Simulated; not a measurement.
The structure below was relaxed with PBE, no spin-orbit coupling.

Space group C2/m (No. 12); a = 8.960 Å, b = 2.454 Å, c = 4.311 Å, α = γ = 90.00°, β = 118.33°

| atom | site | symmetry | x | y | z |
|---|---|---|---|---|---|
| Co | 4i | m | 0.1229 | 0.5000 | 0.2914 |
| Mn | 4i | m | 0.1244 | 0.0000 | 0.7891 |

**Question.** Write out a cell with all atoms.

**Answer.** 
```
MnCo
1.0
    8.96028     0.00000     0.00000
    0.00000     2.45418     0.00000
   -2.04575     0.00000     3.79462
Co Mn
4 4
Direct
  0.37709   0.00000   0.70863
  0.12291   0.50000   0.29137
  0.87709   0.50000   0.70863
  0.62291   0.00000   0.29137
  0.37561   0.50000   0.21091
  0.12439   0.00000   0.78909
  0.87561   0.00000   0.21091
  0.62439   0.50000   0.78909
```
This is the conventional cell.

Each cell is one ordered arrangement of few atoms, which overstates ordering effects compared with a random alloy. Stability against distortions was not tested. Seeded moments were not kept for x(Mn) = 0.5, 4 atoms, C2/m. All final runs are without spin polarisation. The cell was made from Co by this change: x(Mn) = 0.5, 4 atoms, C2/m.
